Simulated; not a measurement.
Start of a relaxation of fcc Al (1 1 1) on alpha quartz (0 0 1) (film strained to the substrate, faces as cut), prepared with a machine-learned potential:

```yaml
crystal:
  lattice:
    - [5.02113, 0.00000, -0.01971]
    - [-2.51056, 4.34842, -0.03691]
    - [-1.14769, -0.64143, 25.77160]
  atoms:
    - { symbol: Si, position: [0.97468, 0.46874, 0.07761] }
    - { symbol: Si, position: [0.57184, 0.52756, 0.22265] }
    - { symbol: Si, position: [0.50164, 0.99306, 0.15189] }
    - { symbol: O, position: [0.15520, 0.33557, 0.04216] }
    - { symbol: O, position: [0.63440, 0.83703, 0.19246] }
    - { symbol: O, position: [0.73737, 0.16184, 0.10648] }
    - { symbol: O, position: [0.80514, 0.62370, 0.04181] }
    - { symbol: O, position: [0.43251, 0.23911, 0.18019] }
    - { symbol: O, position: [0.18899, 0.72677, 0.12173] }
    - { symbol: Si, position: [0.07424, 0.50266, 0.29391] }
    - { symbol: Si, position: [0.63966, 0.57676, 0.43573] }
    - { symbol: Si, position: [0.57520, 0.04095, 0.36459] }
    - { symbol: O, position: [0.32550, 0.44136, 0.26670] }
    - { symbol: O, position: [0.69529, 0.89142, 0.40913] }
    - { symbol: O, position: [0.82656, 0.18821, 0.32036] }
    - { symbol: O, position: [0.90196, 0.59459, 0.24807] }
    - { symbol: O, position: [0.52374, 0.30401, 0.39148] }
    - { symbol: O, position: [0.24555, 0.78051, 0.33745] }
    - { symbol: Si, position: [0.14211, 0.54455, 0.50696] }
    - { symbol: Si, position: [0.63425, 0.10734, 0.57716] }
    - { symbol: O, position: [0.38283, 0.47304, 0.47895] }
    - { symbol: O, position: [0.75913, 0.96849, 0.62606] }
    - { symbol: O, position: [0.89943, 0.23278, 0.53501] }
    - { symbol: O, position: [0.96473, 0.64755, 0.46456] }
    - { symbol: O, position: [0.57856, 0.37151, 0.60021] }
    - { symbol: O, position: [0.31974, 0.81678, 0.55159] }
    - { symbol: Al, position: [0.17726, 0.75286, 0.70283] }
    - { symbol: Al, position: [0.02059, 0.17747, 0.68711] }
    - { symbol: Al, position: [0.58206, 0.58340, 0.65641] }
    - { symbol: Al, position: [0.31573, 0.13187, 0.78809] }
    - { symbol: Al, position: [0.99310, 0.44818, 0.78818] }
    - { symbol: Al, position: [0.65080, 0.77893, 0.77494] }
    - { symbol: Al, position: [0.34454, 0.44968, 0.88529] }
    - { symbol: Al, position: [0.99146, 0.78007, 0.87333] }
    - { symbol: Al, position: [0.69120, 0.11976, 0.86710] }
    - { symbol: Al, position: [0.43244, 0.95889, 0.95419] }
    - { symbol: Al, position: [0.95749, 0.96712, 0.99370] }
    - { symbol: Al, position: [0.45692, 0.47489, 0.99281] }
```

All values below come from PBE (plane waves to 420 eV, PAW). Spin–orbit coupling is left out; the runs are not spin-polarised. Its k-point mesh 7×7×1, Fermi–Dirac width 0.05 eV.

Held fixed: cell quantities a, b, gamma; free forces relaxed under 0.04 eV/Å.

### Question
What does it relax into, and how much energy is released?

### Answer
The energy falls by 0.459 eV, and the end has space group P1.

```yaml
crystal:
  lattice:
    - [5.01816, -0.00180, -0.17365]
    - [-2.50924, 4.34923, 0.03206]
    - [-1.93758, -0.69063, 25.59825]
  atoms:
    - { symbol: Si, position: [0.84621, 0.43904, 0.07555] }
    - { symbol: Si, position: [0.51345, 0.51780, 0.22032] }
    - { symbol: Si, position: [0.39321, 0.96278, 0.14890] }
    - { symbol: O, position: [0.02904, 0.31833, 0.04121] }
    - { symbol: O, position: [0.56380, 0.81907, 0.18759] }
    - { symbol: O, position: [0.58442, 0.12783, 0.09941] }
    - { symbol: O, position: [0.69210, 0.61180, 0.03817] }
    - { symbol: O, position: [0.35247, 0.21323, 0.18082] }
    - { symbol: O, position: [0.06098, 0.68040, 0.12390] }
    - { symbol: Si, position: [0.04613, 0.50800, 0.29290] }
    - { symbol: Si, position: [0.65707, 0.58692, 0.43695] }
    - { symbol: Si, position: [0.56863, 0.05054, 0.36469] }
    - { symbol: O, position: [0.28977, 0.44703, 0.26588] }
    - { symbol: O, position: [0.70133, 0.89879, 0.40916] }
    - { symbol: O, position: [0.81123, 0.19749, 0.32075] }
    - { symbol: O, position: [0.85372, 0.59228, 0.24659] }
    - { symbol: O, position: [0.52655, 0.31488, 0.39143] }
    - { symbol: O, position: [0.23181, 0.79305, 0.33582] }
    - { symbol: Si, position: [0.17887, 0.54980, 0.50903] }
    - { symbol: Si, position: [0.69362, 0.11705, 0.57940] }
    - { symbol: O, position: [0.40816, 0.47966, 0.47924] }
    - { symbol: O, position: [0.83157, 0.99382, 0.63094] }
    - { symbol: O, position: [0.93865, 0.23567, 0.53568] }
    - { symbol: O, position: [0.99132, 0.65636, 0.46553] }
    - { symbol: O, position: [0.63798, 0.38439, 0.59909] }
    - { symbol: O, position: [0.37184, 0.82148, 0.55412] }
    - { symbol: Al, position: [0.28904, 0.77094, 0.70579] }
    - { symbol: Al, position: [0.12269, 0.19210, 0.69093] }
    - { symbol: Al, position: [0.69768, 0.59665, 0.65650] }
    - { symbol: Al, position: [0.48652, 0.14358, 0.79239] }
    - { symbol: Al, position: [0.11289, 0.41393, 0.78930] }
    - { symbol: Al, position: [0.77932, 0.76160, 0.76617] }
    - { symbol: Al, position: [0.46147, 0.47552, 0.88507] }
    - { symbol: Al, position: [0.07499, 0.77930, 0.86264] }
    - { symbol: Al, position: [0.80255, 0.14549, 0.88761] }
    - { symbol: Al, position: [0.34541, 0.99387, 0.95471] }
    - { symbol: Al, position: [0.84635, 0.94873, 0.99389] }
    - { symbol: Al, position: [0.31101, 0.47981, 0.99078] }
```
